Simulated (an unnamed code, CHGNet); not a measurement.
## How well does each level of theory give the equilibrium lattice constant a of rock-salt TbN?

Reference value: 4.922 Å (measured, temperature not stated, no zero-point or thermal correction; as tabulated in Natali et al. (2013), arXiv:1208.2410).

```
level (code)           value (Å)  difference (%)
---------------------  ---------  --------------
CHGNet 0.3.0 (CHGNet)      4.946           +0.49
LDA (unnamed code)               4.772           -3.05
PBE (unnamed code)               4.898           -0.49
PBEsol (unnamed code)            4.817           -2.13
PBE-D3(BJ) (unnamed code)        4.855           -1.36
PBE-D4 (unnamed code)            4.854           -1.38
rVV10 (unnamed code)             4.935           +0.26
```

The reference's temperature isn't stated, so close values are not ranked against it. Off by more than 1.25 % (a bound picked here): LDA (-3.05 %), PBEsol (-2.13 %), PBE-D3(BJ) (-1.36 %), PBE-D4 (-1.38 %).

The reference has no zero-point or thermal correction, while the calculations are for a static lattice, so the differences are not the levels' errors alone. A static lattice is as a rule a little smaller than the measured one. Spin-polarised runs: LDA (parallel moments), PBE (parallel moments), PBEsol (parallel moments), PBE-D3(BJ) (parallel moments), PBE-D4 (parallel moments), rVV10 (parallel moments). LDA, PBE, PBEsol, PBE-D3(BJ), PBE-D4, rVV10: the magnetic order was assumed, not searched for or taken from measurement. LDA, PBE, PBEsol, PBE-D3(BJ), PBE-D4, rVV10: the 4f shell is treated without U or exact exchange, so its levels and filling can be wrong. Cutoffs and k meshes differ between the levels. The unnamed code's density-functional and Hartree–Fock values are scalar-relativistic unless marked +SOC, with PAW data made under PBE.

Machine-learned potentials (CHGNet 0.3.0) are trained on DFT data, which may include these solids.

Differences are worked out from the printed values.

The unnamed code is a quantum-chemistry and plane-wave program.
